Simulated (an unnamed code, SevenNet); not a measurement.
For Ta₂Se (P4/nmm, No. 129), the machine-learned potential SevenNet-l3i5 (trained on PBE and PBE+U data) gives:

lattice parameter a: 3.396 Å
lattice parameter c: 10.291 Å

### Question
What does r²SCAN in the unnamed code (plane waves, PAW) give for the same quantities?

### Answer

- lattice constant a: 3.375 Å (decreases by 0.6 %)
- lattice parameter c: 10.277 Å (falls by 0.1 %)

Changes are worked out from the printed values.

Unless a cell is named, each level is at its own relaxed cell (SevenNet-l3i5 19.78, r²SCAN 19.51 Å³/atom).

Levels without +SOC leave out spin–orbit coupling, which shifts energies and cells of such heavy elements.

Caveats: the cell comes from a level without a dispersion term, which matters for the spacing of layers, chains or molecules (r²SCAN). The unnamed code's density-functional and Hartree–Fock values are scalar-relativistic unless marked +SOC, with PAW data made under PBE.

The unnamed code is a program for electronic structure.
